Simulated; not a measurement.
# Se (space group P3_121, No. 152; made of chains)

```
CELL_PARAMETERS angstrom
      4.52940     0.00000     0.00000
     -2.26470     3.92257     0.00000
      0.00000     0.00000     5.04244
ATOMIC_POSITIONS crystal
  Se 0.21841 0.00000 0.83333
  Se 0.00000 0.21841 0.16667
  Se 0.78159 0.78159 0.50000
```

Method: Kohn–Sham DFT with the PBE functional, run with PAW and 420 eV plane waves, without spin-orbit coupling, earlier PAW set. Settings: 9×9×7 k-points, 0.05 eV Fermi–Dirac smearing.

| Item | Value |
|---|---|
| Volume per atom | 29.86 Å³ |
| Density | 4.39 g/cm³ |
| Band gap | 1.04 eV, indirect, L → H |
| Electron mass (principal values) | 0.16, 0.37, 0.37 mₑ |
| Total energy | -5469.089 eV/atom (σ→0; compares only within this code and set-up) |

Masses are band curvatures over ±0.01 Å⁻¹ around the edge. Stability against distortions was not tested. No dispersion term is included, though the crystal is made of layers, chains or molecules, so its spacings can come out too wide.
